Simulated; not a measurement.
S vacancy (broken-bond start) in zinc-blende ZnS: one set of geometries, relaxed with PBE, evaluated (PAW, plane waves to 420 eV, 500 eV under r2SCAN) with PBE, r2SCAN.

Details: 64-site cell; 2×2×2 shifted k-points; start: the S site; a neighbour pushed 0.95 Å away from the vacancy; charged states image-corrected; energies good to tenths of an eV; flagged in the runs: a strain field that reaches the edge of the cell.

| quantity | PBE | r2SCAN |
|---|---|---|
| host gap (eV) | 2.01 | 2.56 |
| ε(+2/+1) above the VBM (eV), not thermodynamic with either functional | 1.55 | 1.82 |
| ε(+1/0) above the VBM (eV), not thermodynamic with either functional | 0.78 | 1.14 |
| largest moment on one atom at charge +1 (μB) | 0.02 | 0.02 |
| neutral formation energy against S8 molecule in a box (eV) | 3.62 | 4.37 |

PBE narrows the gap by 0.55 eV against r2SCAN, the highest level run, and puts the levels shown 0.31 eV lower above the valence-band maximum on average (from the rounded values).

The program is a first-principles code.
